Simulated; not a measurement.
Base system: PbI₂ in the CdI2 type structure (space group P-3m1, No. 164; a = 4.5599 Å, c = 7.0539 Å).

Method: Kohn–Sham DFT with the r2SCAN+rVV10 functional, run with PAW and 500 eV plane waves, no spin-orbit coupling.

Base values:

```
Property                        Value
----------------------------  -------
Gap between the host's bands  2.58 eV
```

It is then changed as follows: 0.254 electrons added to each cell, a density of 2.0×10^21 cm⁻³, with a uniform compensating background at fixed cell and a 300 K Fermi–Dirac width.

### Question
Predict the new largest internal atomic displacement and gap between the host's bands.

### Answer
The largest internal atomic displacement comes out as 0.010 Å; the gap between the host's bands increases by 0.014 eV, from 2.58 eV to 2.60 eV.

Carriers are added with a uniform compensating background; total energy and stress of such cells depend on the potential's zero and are not compared; many-body gap narrowing is missing at this level. Spin-orbit coupling, missing from the scalar runs, can matter with I and Pb. No phonon test of stability was made.
